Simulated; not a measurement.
Starting structure for O on the 1x1 (001) (indexed on the two-atom tetragonal cell) surface of TiAl (cut with top plane Al), one in a 2x2 cell, started at the site 'bridge Al-Al (span 2.8 Å)'.

```xyz
21
Lattice="5.6510 0.0000 0.0000 0.0000 5.6510 0.0000 0.0000 0.0000 27.5000" Properties=species:S:1:pos:R:3 pbc="T T T"
Al     0.0000     0.0000     9.7846
Al     0.0000     2.8255     9.7846
Al     2.8255     0.0000     9.7846
Al     2.8255     2.8255     9.7846
Ti     1.4127     1.4127    11.6905
Ti     1.4127     4.2382    11.6905
Ti     4.2382     1.4127    11.6905
Ti     4.2382     4.2382    11.6905
Al     0.0000     0.0000    13.7500
Al     0.0000     2.8255    13.7500
Al     2.8255     0.0000    13.7500
Al     2.8255     2.8255    13.7500
Ti     1.4127     1.4127    15.8095
Ti     1.4127     4.2382    15.8095
Ti     4.2382     1.4127    15.8095
Ti     4.2382     4.2382    15.8095
Al     0.0000     0.0000    17.7154
Al     0.0000     2.8255    17.7154
Al     2.8255     0.0000    17.7154
Al     2.8255     2.8255    17.7154
O      0.0000     1.4127    19.0154
```

These are PBE (plane waves to 420 eV, PAW) values and carry that method's errors.

Model: 21-atom slab, 7.9 Å thick at the start under the adsorbate (thin: gaps and levels are the slab's own), 5x5x1 mesh, Fermi-Dirac 0.1 eV, dipole correction, 8 atoms held, the rest relaxed; symmetry of the start imposed; no spin, no spin-orbit, no U, no dispersion correction. Held atoms (counted from 1): 1, 2, 3, 4, 5, 6, 7, 8.

Q: Which atoms move most when this structure relaxes, how far, and what energy is gained?

A: the energy falls by 0.48 eV. At the end it is bonded to 2 Al. In PBE it is, or lies within 0.03 eV of, the lowest of the starts that converged. Moves over a fifth of the largest (Å, atoms counted from 1):

```
atom     Δx     Δy     Δz
----  -----  -----  -----
Al17   0.00   0.06   0.14
Al18   0.00  -0.06   0.14
Ti14  -0.04   0.00   0.10
Ti16   0.04   0.00   0.10
Al19   0.00   0.01  -0.08
Al20   0.00  -0.01  -0.08
Ti13  -0.01   0.00  -0.06
Ti15   0.01   0.00  -0.06
```

Path of the relaxation:

```
step  E − E_final (eV)  largest force component (eV/Å)
----  ----------------  ------------------------------
1                0.479                           2.149
2                0.165                           1.888
3                0.007                           0.287
4                0.000                           0.042
5                0.000                           0.021
```
